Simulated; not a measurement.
Start of a relaxation of NiGe (0 0 1) on silicon (0 0 1) (film strained to the substrate, started from cuts of the bulks and a machine-learned relaxation; slabs Si48 and Ni24Ge24, which can lie off the formulas), prepared with a machine-learned potential:

```
CELL_PARAMETERS angstrom
      5.47000     0.00000     0.00969
      5.47000    10.94000    -0.06435
      0.96432    -0.20932    27.97987
ATOMIC_POSITIONS crystal
  Si 0.98124 0.98854 0.06742
  Si 0.23441 0.23505 0.07215
  Si 0.49642 0.49090 0.06403
  Si 0.73260 0.73337 0.06729
  Si 0.98485 0.15636 0.02492
  Si 0.49958 0.31321 0.02998
  Si 0.61015 0.62087 0.00996
  Si 0.88972 0.85279 0.02040
  Si 0.46248 0.98926 0.16649
  Si 0.71498 0.24306 0.16601
  Si 0.96925 0.49393 0.16596
  Si 0.21459 0.74105 0.16464
  Si 0.60135 0.10984 0.11858
  Si 0.85008 0.37119 0.11725
  Si 0.10614 0.61232 0.11470
  Si 0.34913 0.86511 0.11578
  Si 0.94175 0.99616 0.26350
  Si 0.19335 0.24661 0.26368
  Si 0.44396 0.49659 0.26364
  Si 0.69261 0.74575 0.26357
  Si 0.07793 0.11931 0.21496
  Si 0.33080 0.36955 0.21486
  Si 0.57925 0.61967 0.21434
  Si 0.83006 0.86755 0.21457
  Si 0.42104 0.00096 0.36093
  Si 0.66971 0.25230 0.36162
  Si 0.92187 0.49971 0.36191
  Si 0.16934 0.75021 0.36094
  Si 0.55754 0.12405 0.31250
  Si 0.80781 0.37396 0.31259
  Si 0.05636 0.62293 0.31248
  Si 0.30642 0.87344 0.31228
  Si 0.89984 0.00829 0.45724
  Si 0.15315 0.25383 0.46066
  Si 0.39976 0.50543 0.46162
  Si 0.64851 0.74974 0.45789
  Si 0.03694 0.13047 0.40977
  Si 0.28704 0.37816 0.41182
  Si 0.53065 0.62556 0.40989
  Si 0.78475 0.87716 0.40955
  Si 0.52125 0.95880 0.55216
  Si 0.64053 0.25345 0.55571
  Si 0.89920 0.50394 0.56393
  Si 0.00652 0.80299 0.54515
  Si 0.52002 0.12709 0.50857
  Si 0.77451 0.38442 0.51045
  Si 0.00396 0.63059 0.50931
  Si 0.26743 0.88460 0.50387
  Ni 0.69633 0.11957 0.72826
  Ni 0.35946 0.45590 0.72827
  Ni 0.02912 0.79698 0.72798
  Ni 0.49348 0.28692 0.63280
  Ni 0.17526 0.62187 0.66004
  Ni 0.85774 0.95695 0.65397
  Ni 0.98696 0.29673 0.62445
  Ni 0.69484 0.62113 0.62906
  Ni 0.38518 0.95232 0.62774
  Ni 0.18319 0.13266 0.74661
  Ni 0.86507 0.44520 0.74770
  Ni 0.52385 0.79577 0.75068
  Ge 0.94656 0.10622 0.61133
  Ge 0.52135 0.47270 0.61216
  Ge 0.24871 0.78072 0.61738
  Ge 0.31710 0.28906 0.76764
  Ge 0.97575 0.62679 0.76488
  Ge 0.64032 0.95989 0.77038
  Ge 0.78608 0.28709 0.70128
  Ge 0.50290 0.62061 0.71167
  Ge 0.16367 0.96082 0.70945
  Ge 0.39624 0.12981 0.66559
  Ge 0.07257 0.44527 0.66750
  Ge 0.73093 0.78931 0.66881
  Ni 0.65197 0.13637 0.92360
  Ni 0.33597 0.46946 0.91420
  Ni 0.99490 0.81238 0.94097
  Ni 0.49180 0.29185 0.84810
  Ni 0.14946 0.62879 0.84362
  Ni 0.82708 0.96295 0.85214
  Ni 0.99363 0.29149 0.82532
  Ni 0.64920 0.63618 0.82462
  Ni 0.33785 0.95378 0.83136
  Ni 0.12559 0.14509 0.94885
  Ni 0.81414 0.48697 0.94703
  Ni 0.51653 0.77910 0.95267
  Ge 0.88312 0.12355 0.80837
  Ge 0.54022 0.45766 0.80805
  Ge 0.19794 0.79925 0.80843
  Ge 0.25579 0.31661 0.95924
  Ge 0.01715 0.62186 0.96567
  Ge 0.55412 0.98158 0.96435
  Ge 0.78183 0.30667 0.90752
  Ge 0.43154 0.64335 0.90344
  Ge 0.12488 0.96468 0.91271
  Ge 0.35939 0.12871 0.86677
  Ge 0.00974 0.46639 0.86350
  Ge 0.72545 0.79485 0.87564
```

The numbers are results of PBE (plane waves to 420 eV, PAW), not measurements. Spin–orbit coupling is left out; the runs are not spin-polarised. Its k-point mesh 5×3×1, Fermi–Dirac width 0.05 eV.

Held fixed: cell quantities a, b, gamma; free forces relaxed under 0.04 eV/Å.

### Question
What does it relax into, and how much energy is released?

### Answer
The energy falls by 2.276 eV, and the end has space group P1.

```
CELL_PARAMETERS angstrom
      5.46943     0.00063     0.07937
      5.46985    10.94017    -0.04572
      1.32072    -0.34023    27.92032
ATOMIC_POSITIONS crystal
  Si 0.02387 0.97777 0.06529
  Si 0.26290 0.22237 0.07306
  Si 0.52582 0.47715 0.06552
  Si 0.79009 0.72964 0.06527
  Si 0.01723 0.14957 0.02495
  Si 0.53677 0.29908 0.02983
  Si 0.54710 0.64416 0.02054
  Si 0.07111 0.80910 0.01472
  Si 0.48795 0.97849 0.16852
  Si 0.73357 0.23218 0.16352
  Si 0.98674 0.48528 0.16779
  Si 0.24276 0.73339 0.16229
  Si 0.63074 0.09387 0.11797
  Si 0.87582 0.36312 0.11810
  Si 0.13061 0.60142 0.11565
  Si 0.38874 0.85938 0.11417
  Si 0.95077 0.98872 0.26332
  Si 0.19916 0.23682 0.26359
  Si 0.45081 0.48948 0.26294
  Si 0.70283 0.73727 0.26399
  Si 0.08826 0.11165 0.21400
  Si 0.34659 0.35840 0.21488
  Si 0.58834 0.61430 0.21421
  Si 0.85373 0.85624 0.21473
  Si 0.41991 0.99245 0.36193
  Si 0.65468 0.24780 0.36123
  Si 0.92027 0.48965 0.36169
  Si 0.16166 0.74562 0.36100
  Si 0.55759 0.11536 0.31262
  Si 0.80558 0.36671 0.31193
  Si 0.05765 0.61449 0.31294
  Si 0.30921 0.86720 0.31233
  Si 0.87726 0.01017 0.45797
  Si 0.11968 0.24477 0.46186
  Si 0.37801 0.50270 0.46025
  Si 0.63203 0.74101 0.45766
  Si 0.02044 0.12560 0.40748
  Si 0.26578 0.37063 0.41369
  Si 0.52160 0.61875 0.40804
  Si 0.77472 0.87186 0.41236
  Si 0.49059 0.95446 0.55090
  Si 0.43670 0.29546 0.56114
  Si 0.96124 0.46047 0.55528
  Si 0.97110 0.80495 0.54598
  Si 0.48456 0.12637 0.51075
  Si 0.71831 0.37477 0.51071
  Si 0.98219 0.62711 0.51017
  Si 0.24520 0.88162 0.50278
  Ni 0.68832 0.13672 0.72596
  Ni 0.37601 0.46261 0.72818
  Ni 0.03560 0.79850 0.72251
  Ni 0.57370 0.26968 0.64209
  Ni 0.21556 0.62139 0.65358
  Ni 0.86365 0.98288 0.64889
  Ni 0.06190 0.30656 0.62210
  Ni 0.74067 0.60390 0.62406
  Ni 0.38327 0.94838 0.63058
  Ni 0.18852 0.13626 0.75075
  Ni 0.86030 0.46317 0.75052
  Ni 0.52791 0.79948 0.74749
  Ge 0.99792 0.12223 0.60154
  Ge 0.56560 0.45545 0.61012
  Ge 0.23640 0.79248 0.61573
  Ge 0.31723 0.30157 0.77045
  Ge 0.98503 0.63609 0.76644
  Ge 0.65858 0.96590 0.76704
  Ge 0.84304 0.29507 0.70440
  Ge 0.52026 0.62710 0.70715
  Ge 0.15940 0.96945 0.70942
  Ge 0.39224 0.12744 0.66554
  Ge 0.09205 0.45717 0.67004
  Ge 0.75100 0.78474 0.66377
  Ni 0.64447 0.12092 0.92707
  Ni 0.29219 0.48289 0.92239
  Ni 0.93410 0.83492 0.93378
  Ni 0.47241 0.30589 0.85341
  Ni 0.13238 0.64148 0.84769
  Ni 0.81995 0.96751 0.84996
  Ni 0.98024 0.30480 0.82841
  Ni 0.64811 0.64113 0.82536
  Ni 0.31969 0.96798 0.82517
  Ni 0.12455 0.15577 0.94529
  Ni 0.76708 0.50051 0.95196
  Ni 0.44623 0.79713 0.95384
  Ge 0.84963 0.13836 0.80888
  Ge 0.52333 0.46817 0.80941
  Ge 0.19100 0.80264 0.80545
  Ge 0.27158 0.31164 0.96006
  Ge 0.94251 0.64911 0.96576
  Ge 0.50949 0.98161 0.97440
  Ge 0.75677 0.31978 0.91221
  Ge 0.41646 0.64681 0.90580
  Ge 0.11628 0.97673 0.91038
  Ge 0.34872 0.13485 0.86648
  Ge 0.98773 0.47720 0.86876
  Ge 0.66544 0.80917 0.87145
```
